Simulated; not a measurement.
**CaSe: energy against strain**

CaSe (rock salt, Fm-3m, 26.436 Å³/atom at rest) under an equal strain ε in the (001) plane with the normal axis free, as in a coherent film. PBE in a plane-wave DFT program (PAW, default set), 420 eV, 10×10×10 Γ-centred mesh, Fermi-Dirac smearing 0.05 eV; ions are relaxed within the symmetry of each cell.

Here s stands for strain and y for E less E0.

| strain (%) | E less E0 (meV/atom) |
|---|---|
| -1.50 | 4.61 |
| -1.00 | 2.01 |
| -0.50 | 0.50 |
| 0.00 | 0.00 |
| 0.50 | 0.47 |
| 1.00 | 1.84 |
| 1.50 | 4.07 |
| 3.00 | ? |

### Question
Fit y against s with a parabola, and predict the withheld value at s = 3.00.

### Answer
Least squares gives y = 0.000 - 0.1421·s + 1.9281·s². Residuals (row less fit): 0.059, -0.060, -0.053, 0.000, 0.059, 0.054, -0.055; standard error 0.069 (degrees of freedom: 4). Twice the quadratic coefficient over the volume, 2 × 1.9281 meV × 10⁴ × 0.1602 / 26.436 Å³, is twice the biaxial elastic modulus of this plane = 234 ± 4 GPa. At the withheld row, y = 0.000 - 0.1421 × 3.0 + 1.9281 × 3.0² = 16.927 meV/atom. The calculation gives 15.39 meV/atom, 1.537 meV/atom below the prediction (10.0 % of the range of y in the table). The row lies outside the fitted rows, so this is an extrapolation. From the scatter of the fitted rows alone, a prediction at this place has a standard error of 0.266 meV/atom, so the miss is 5.8 times that.

One order more, fitted to all 13 runs of the series, follows each within 0.02, so the miss is the next term of a smooth law. Rows are the converged runs of the series near zero and its far end; series whose fitted rows scatter by over a few per cent of the range, as at a crossing or softening among them, aren't shown in this form. Most that stay on the fit to the last digits aren't either.
